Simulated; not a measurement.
## (GaAs)2/(InAs)18 zinc blende (001) superlattice on GaAs

A (001) superlattice of 2 double layers of GaAs and 18 of InAs (both in the zinc blende type), in-plane lattice that of GaAs; the cell holds Ga2As20In18.

Method: PBE (plane waves to 420 eV, PAW). Scalar-relativistic, without spin–orbit coupling; PBE gaps are too small against experiment. Its k-point mesh 8×8×1, Fermi–Dirac width 0.01 eV.

- period = 65.47 Å
- in-plane lattice vector = 4.064 Å
- strain of bulk InAs held on this lattice, in plane and along the normal = -7.10 %, then +7.24 %
- PBE gap of the superlattice over the mesh and listed points off it = under 0.05 eV, a closing that PBE's small gaps can cause

```xyz
40
Lattice="4.0642 0.0000 0.0000 0.0000 4.0642 0.0000 0.0000 0.0000 65.4662" Properties=species:S:1:pos:R:3 pbc="T T T"
Ga     0.0000     0.0000     0.0240
As     2.0321     0.0000     1.4651
Ga     2.0321     2.0321     2.9063
As     0.0000     2.0321     4.3314
In     0.0000     0.0000     6.0024
As     2.0321     0.0000     7.6595
In     2.0321     2.0321     9.3182
As     0.0000     2.0321    10.9778
In     0.0000     0.0000    12.6369
As     2.0321     0.0000    14.2965
In     2.0321     2.0321    15.9553
As     0.0000     2.0321    17.6147
In     0.0000     0.0000    19.2732
As     2.0321     0.0000    20.9322
In     2.0321     2.0321    22.5906
As     0.0000     2.0321    24.2493
In     0.0000     0.0000    25.9074
As     2.0321     0.0000    27.5658
In     2.0321     2.0321    29.2239
As     0.0000     2.0321    30.8821
In     0.0000     0.0000    32.5401
As     2.0321     0.0000    34.1982
In     2.0321     2.0321    35.8563
As     0.0000     2.0321    37.5143
In     0.0000     0.0000    39.1725
As     2.0321     0.0000    40.8306
In     2.0321     2.0321    42.4890
As     0.0000     2.0321    44.1471
In     0.0000     0.0000    45.8058
As     2.0321     0.0000    47.4642
In     2.0321     2.0321    49.1232
As     0.0000     2.0321    50.7817
In     0.0000     0.0000    52.4411
As     2.0321     0.0000    54.0999
In     2.0321     2.0321    55.7595
As     0.0000     2.0321    57.4186
In     0.0000     0.0000    59.0782
As     2.0321     0.0000    60.7369
In     2.0321     2.0321    62.3940
As     0.0000     2.0321    64.0650
```
